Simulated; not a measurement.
A computed series for K2Te: response to strain

Take K2Te in the anti-fluorite structure (space group Fm-3m, No. 225; a = 8.091 Å) as the base. Axes: x, y, z lie along the cube axes.

Strains are applied to the cell and any free atomic positions relax; under biaxial strain the out-of-plane vector relaxes too.

Calculations: PBEsol, PAW, 420 eV (scalar-relativistic without spin-orbit coupling).

Candidates:
(a) biaxial strain +0.50 %, plane normal [001], relaxed out of plane
(b) biaxial strain −2.00 %, plane normal [001], relaxed out of plane
(c) biaxial strain +1.00 %, plane normal [001], relaxed out of plane
(d) biaxial strain +1.50 %, plane normal [001], relaxed out of plane
(e) biaxial strain +3.00 %, plane normal [001], relaxed out of plane

Order them by out-of-plane strain, lowest first.

(e) biaxial strain +3.00 %, plane normal [001], relaxed out of plane (-2.17 %), (d) biaxial strain +1.50 %, plane normal [001], relaxed out of plane (-1.10 %), (c) biaxial strain +1.00 %, plane normal [001], relaxed out of plane (-0.73 %), (a) biaxial strain +0.50 %, plane normal [001], relaxed out of plane (-0.36 %), (b) biaxial strain −2.00 %, plane normal [001], relaxed out of plane (+1.62 %)

No phonon test of stability was made.
